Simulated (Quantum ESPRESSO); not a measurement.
Output of a Quantum ESPRESSO run (abridged):

```
     G-vector sticks info
     --------------------
     sticks:   dense  smooth     PW     G-vecs:    dense   smooth      PW
     Sum        1337    1079    321                31367    22395    3739

     bravais-lattice index     =            7
     lattice parameter (alat)  =       7.7802  a.u.
     unit-cell volume          =     469.4030 (a.u.)^3
     number of atoms/cell      =            4
     number of atomic types    =            2
     number of electrons       =        72.00
     number of Kohn-Sham states=           43
     kinetic-energy cutoff     =      50.0000  Ry
     charge density cutoff     =     250.0000  Ry
     scf convergence threshold =      1.0E-10
     mixing beta               =       0.5000
     number of iterations used =            8  plain     mixing
     Exchange-correlation= SLA  PW   PSX  PSC
                           (   1   4  10   8   0   0   0)

     crystal axes: (cart. coord. in units of alat)
               a(1) = (   0.500000  -0.500000   0.996737 )
               a(2) = (   0.500000   0.500000   0.996737 )
               a(3) = (  -0.500000  -0.500000   0.996737 )

     reciprocal axes: (cart. coord. in units 2 pi/alat)
               b(1) = (  1.000000 -1.000000  0.000000 )
               b(2) = (  0.000000  1.000000  0.501637 )
               b(3) = ( -1.000000  0.000000  0.501637 )

     ./zn_pbesol_v1.uspp.F.UPF
     Pseudo is Ultrasoft, Zval = 20.0
     Using radial grid of  943 points,  6 beta functions with:
     Q(r) pseudized with  8 coefficients,  rinner =    1.100   1.100   1.100
                                                       1.100   1.100

     ./cd_pbesol_v1.uspp.F.UPF
     Pseudo is Ultrasoft + core correction, Zval = 12.0
     Using radial grid of  889 points,  6 beta functions with:
     Q(r) pseudized with  6 coefficients,  rinner =    1.000   1.000   1.000
                                                       1.000   1.000

     atomic species   valence    mass     pseudopotential
     Zn               20.00    65.38000     Zn( 1.00)
     Cd               12.00   112.41400     Cd( 1.00)

     16 Sym. Ops., with inversion, found

   Cartesian axes

     site n.     atom                  positions (alat units)
         1        Zn     tau(   1) = (  -0.5000000   0.0000000   0.4983686  )
         2        Zn     tau(   2) = (   0.0000000   0.5000000   0.4983686  )
         3        Zn     tau(   3) = (   0.0000000   0.0000000   0.9967373  )
         4        Cd     tau(   4) = (   0.0000000   0.0000000   0.0000000  )

     number of k points=    40  Methfessel-Paxton smearing, width (Ry)=  0.0073
                       cart. coord. in units 2pi/alat
        k(    1) = (   0.0000000   0.0000000   0.0000000), wk =   0.0058309
        k(    2) = (  -0.1428571   0.0000000   0.0716624), wk =   0.0466472
        k(    3) = (  -0.2857143   0.0000000   0.1433248), wk =   0.0466472
   [... 37 lines left out ...]

     Dense  grid:    31367 G-vectors     FFT dimensions: (  48,  48,  48)

     Smooth grid:    22395 G-vectors     FFT dimensions: (  45,  45,  45)

     Initial potential from superposition of free atoms

     starting charge      71.4996, renormalised to      72.0000

     negative rho (up, down):  2.185E-02 0.000E+00

     Self-consistent Calculation

     iteration #  1     ecut=    50.00 Ry     beta= 0.50
     Davidson diagonalization with overlap
     ethr =  1.00E-02,  avg # of iterations =  2.4

     negative rho (up, down):  2.222E-02 0.000E+00

     total energy              =   -1497.62385254 Ry
     estimated scf accuracy    <       1.15756684 Ry

     iteration #  2     ecut=    50.00 Ry     beta= 0.50
     Davidson diagonalization with overlap
     ethr =  1.61E-03,  avg # of iterations =  2.1

     negative rho (up, down):  2.200E-02 0.000E+00

     total energy              =   -1498.07454549 Ry
     estimated scf accuracy    <       0.77400630 Ry

     iteration #  3     ecut=    50.00 Ry     beta= 0.50
     Davidson diagonalization with overlap
     ethr =  1.08E-03,  avg # of iterations =  2.0

     negative rho (up, down):  2.209E-02 0.000E+00

     total energy              =   -1498.17388127 Ry
     estimated scf accuracy    <       0.01823328 Ry

   [... 6 blocks of this kind left out ...]

     iteration # 10     ecut=    50.00 Ry     beta= 0.50
     Davidson diagonalization with overlap
     ethr =  1.56E-10,  avg # of iterations =  4.0

     negative rho (up, down):  2.222E-02 0.000E+00

     total energy              =   -1498.18110460 Ry
     estimated scf accuracy    <          1.9E-10 Ry

     iteration # 11     ecut=    50.00 Ry     beta= 0.50
     Davidson diagonalization with overlap
     ethr =  2.59E-13,  avg # of iterations =  5.9

     negative rho (up, down):  2.222E-02 0.000E+00

     End of self-consistent calculation

          k = 0.0000 0.0000 0.0000 (  2817 PWs)   bands (ev):

  -113.8747-113.8741-113.8639 -68.1930 -68.1917 -68.1917 -68.1913 -68.1872
   -68.1872 -68.1839 -68.1839 -68.1684   2.4906   3.0423   3.0451   3.0780
     3.1764   3.1764   4.5036   4.5742   4.6578   4.6748   4.6748   4.7342
     4.7342   4.9151   5.0554   5.0650   5.1536   5.2019   5.2631   5.2631
     5.3266  11.3005  13.6190  14.1108  14.2784  14.2784  14.3826  14.3826
    15.2885  15.9668  16.2385

          k =-0.1429 0.0000 0.0717 (  2821 PWs)   bands (ev):

  -113.8747-113.8741-113.8639 -68.1929 -68.1916 -68.1915 -68.1915 -68.1875
   -68.1873 -68.1839 -68.1839 -68.1684   2.7233   3.0599   3.0890   3.0985
     3.1618   3.1748   4.5030   4.5861   4.6425   4.6489   4.7032   4.7729
     4.7818   4.8991   5.0588   5.0721   5.1228   5.1583   5.1911   5.2474
     5.2938  10.9960  11.6576  12.9633  13.8398  14.4551  14.8883  15.3589
    16.0234  17.4159  18.4076

   [... 38 blocks of this kind left out ...]

     the Fermi energy is    12.0710 ev

!    total energy              =   -1498.18110460 Ry
     estimated scf accuracy    <          4.2E-11 Ry
     smearing contrib. (-TS)   =       0.00016947 Ry
     internal energy E=F+TS    =   -1498.18127406 Ry

     The total energy is F=E-TS. E is the sum of the following terms:
     one-electron contribution =   -1173.84678943 Ry
     hartree contribution      =     618.52766082 Ry
     xc contribution           =    -164.11749280 Ry
     ewald contribution        =    -778.74465265 Ry

     convergence has been achieved in  11 iterations

     negative rho (up, down):  2.222E-02 0.000E+00

     Forces acting on atoms (cartesian axes, Ry/au):

     atom    1 type  1   force =     0.00000000    0.00000000    0.00000000
   [... zero for the other atoms too ...]

     Total force =     0.000000     Total SCF correction =     0.000000

     negative rho (up, down):  2.222E-02 0.000E+00
          total   stress  (Ry/bohr**3)                   (kbar)     P=      -57.15
  -0.00046803  -0.00000000  -0.00000000          -68.85       -0.00       -0.00
  -0.00000000  -0.00046803   0.00000000           -0.00      -68.85        0.00
  -0.00000000   0.00000000  -0.00022937           -0.00        0.00      -33.74

   JOB DONE.
```

Problem. What input produced this log?

Solution. Other spellings and defaults could give the same log, and not every line can be read from it. The input that was run (DFT, PBEsol, plane waves, GBRV 1.5 ultrasoft (PBESOL) pseudopotentials):

```fortran
&control
  calculation = 'scf'
  outdir = './out'
  pseudo_dir = './'
  tprnfor = .true.
  tstress = .true.
/
&system
  ibrav = 7
  celldm(1) = 7.78015741
  celldm(3) = 1.9934745045
  nat = 4
  ntyp = 2
  ecutwfc = 50
  ecutrho = 250
  occupations = 'smearing'
  smearing = 'methfessel-paxton'
  degauss = 0.0073499
/
&electrons
  conv_thr = 1e-10
  mixing_beta = 0.5
/
ATOMIC_SPECIES
Zn    65.3800  zn_pbesol_v1.uspp.F.UPF
Cd   112.4140  cd_pbesol_v1.uspp.F.UPF
ATOMIC_POSITIONS crystal
Zn   -0.50000000    0.25000000    0.75000000
Zn   -0.50000000    0.75000000    0.25000000
Zn    0.00000000    0.50000000    0.50000000
Cd    0.00000000    0.00000000    0.00000000
K_POINTS automatic
7 7 7  0 0 0
```

The starting cell comes from a database of computed structures (which also holds hypothetical and non-ambient phases and stackings), without a prior relaxation at this level. Its lattice was rescaled by a random factor within 2.5 % of one. With a pressure of about -6 GPa the cell is away from its equilibrium volume at this level.
